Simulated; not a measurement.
**LiAlO₂ (R-3m, No. 166; cell taken from a computed entry)**

Computed with LDA (PAW).

Numerical settings: plane-wave cutoff 500 eV, 16×16×16 k mesh, gaussian smearing 0.02 eV, scalar-relativistic PAW data made under PBE.

Cell (relaxed at this level):

```
AlLiO2
1.0
    1.38620     0.80032     4.64796
   -1.38620     0.80032     4.64796
    0.00000    -1.60065     4.64796
Li Al O
1 1 2
Direct
  0.00000   0.00000   0.00000
  0.50000   0.50000   0.50000
  0.23936   0.23936   0.23936
  0.76064   0.76064   0.76064
```

For LiAlO₂ (R-3m, No. 166; cell taken from a computed entry), the band gap comes out as 6.85 eV (on the SCF k mesh).

Note: the relaxation could not lower the start's symmetry, so the cell can be a saddle point above a distorted one.

Computed values are for the static lattice.

The result took about 60 core-seconds (a rough figure).
